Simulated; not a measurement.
Consider SiS2 (space group Ibam, No. 72; a = 6.3657 Å, b = 11.1269 Å, c = 5.5927 Å; made of chains).

The values are results of an electronic-structure code, PBE, PAW, cutoff 420 eV, without spin-orbit coupling, not measurements.

Base values:

| Item | Value |
|---|---|
| Band gap | 3.10 eV |
| Shortest interatomic distance | 2.149 Å |
| Gap character | indirect, between Σ₀ and Γ → G₀–X (25 % along) |

It is then changed as follows: a hydrostatic pressure of 4.2 GPa.

What does the calculation give for the band gap, shortest interatomic distance and gap character after the change?

The band gap shrinks by 0.74 eV (3.10 eV → 2.36 eV); the shortest interatomic distance decreases by 0.016 Å (2.149 Å → 2.133 Å); the gap character becomes indirect, Σ₀–Γ (20 % along) → X (base: indirect, between Σ₀ and Γ → G₀–X (25 % along)).

Load acts through the strain it causes; cell and atoms are relaxed under it. No phonon test of stability was made. No dispersion term is included, so the chains lie much too far apart in the base cell, and part of the change under pressure comes from closing that excess space.
